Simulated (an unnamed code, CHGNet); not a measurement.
**NaF (rock salt), {110} plane, cut in the gap of 1.66 Å between FNa and FNa layers, slip along 1/2<110>**

One fault in a tilted periodic cell of 10 layers (16.621 Å high, held); atoms relax along the normal alone, which with the held height raises the peaks somewhat. Slip vector 3.324 Å long. Levels: PBE (unnamed code, plane waves, PAW) and the machine-learned potential CHGNet 0.3.0.

Scalar-relativistic, no spin-orbit coupling.

```json
[
 {"fraction of slip": "0.000", "CHGNet γ (mJ/m²)": "0", "PBE γ (mJ/m²)": "0"},
 {"fraction of slip": "0.083", "CHGNet γ (mJ/m²)": "60", "PBE γ (mJ/m²)": "67"},
 {"fraction of slip": "0.167", "CHGNet γ (mJ/m²)": "158", "PBE γ (mJ/m²)": "178"},
 {"fraction of slip": "0.250", "CHGNet γ (mJ/m²)": "236", "PBE γ (mJ/m²)": "___"},
 {"fraction of slip": "0.333", "CHGNet γ (mJ/m²)": "285", "PBE γ (mJ/m²)": "321"},
 {"fraction of slip": "0.417", "CHGNet γ (mJ/m²)": "311", "PBE γ (mJ/m²)": "352"},
 {"fraction of slip": "0.500", "CHGNet γ (mJ/m²)": "319", "PBE γ (mJ/m²)": "___"},
 {"fraction of slip": "0.583", "CHGNet γ (mJ/m²)": "311", "PBE γ (mJ/m²)": "352"},
 {"fraction of slip": "0.667", "CHGNet γ (mJ/m²)": "285", "PBE γ (mJ/m²)": "320"},
 {"fraction of slip": "0.750", "CHGNet γ (mJ/m²)": "236", "PBE γ (mJ/m²)": "___"},
 {"fraction of slip": "0.833", "CHGNet γ (mJ/m²)": "158", "PBE γ (mJ/m²)": "178"},
 {"fraction of slip": "0.917", "CHGNet γ (mJ/m²)": "60", "PBE γ (mJ/m²)": "67"}
]
```

Question: What belongs in the gaps?

Answer: 
- 0.250, PBE γ (mJ/m²): 265
- 0.500, PBE γ (mJ/m²): 362
- 0.750, PBE γ (mJ/m²): 265

At the PBE peak CHGNet gives 88 % of the PBE energy.
